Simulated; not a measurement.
# Ti on the Al site in zinc-blende AlP

Calculation: PBE, PAW (plane waves to 420 eV). The supercell holds 64 host sites (2×2×2 repeats of the unit cell), with a 2×2×2 shifted k-point sampling for the final energies. Site at the start: the Al site. Charged cells carry a point-charge image correction with potential alignment at far atoms. Dielectric constants: PBE linear response of the host. Host gap at this level: 1.63 eV. Finite-size and sampling errors can reach tenths of an eV here. The semilocal functional narrows the gap, so deep levels can fall outside it. Spin–orbit coupling is left out, and no Hubbard U is applied to the open shells. Each state is the lowest found from its start.

Formation energies E_f are given with the Fermi level at the valence-band maximum. Chemical conditions: Al-rich (Δμ(Al) = 0.00 eV, Δμ(Ti) = -1.58 eV, bounded by TiAl3 (I4/mmm); only phases computed here count, gases as isolated molecules at 0 K); P-rich (Δμ(Al) = -1.26 eV, Δμ(Ti) = -1.81 eV, bounded by Ti7P4 (C2/m), as the stable, phosphorus-richer TiP was left out, so this Δμ(Ti) is too high and the P-rich formation energies are too low; only phases computed here count, gases as isolated molecules at 0 K). Reference phases: Al: fcc Al, Ti: hcp Ti.

```csv
charge,moment (μB),largest move off a lattice site (Å),image correction with alignment (eV),"E_f, Al-rich (eV)","E_f, P-rich (eV)",above the lowest spin state (eV)
+2*,quenched,0.04,–,–,–,0.00
+1,not spin-polarised,0.04,0.24,1.61,0.58,0.00
0,1.0,0.05,0.00,2.59,1.56,0.00
−1†,2.0,0.06,0.07,–,–,0.00
−1*,not spin-polarised,0.04,–,–,–,0.39
```

* At this level the carrier isn't localised at the defect: at charge +2 holes occupy the valence band. Such a state is shallow or no state of the defect, and this cell gives it no level.

† Not settled in this cell, so no level is given: charge −1: a level filled in part, carriers not clearly localised, level within 0.1 eV of a band edge or past it.

Starting moments that weren't kept: charge +2 began with 1 μB and ended with 0.0.

Transition levels above the valence-band maximum: ε(+1/0) = 0.97 eV. With a charge missing or unsettled, these needn't be thermodynamic levels.
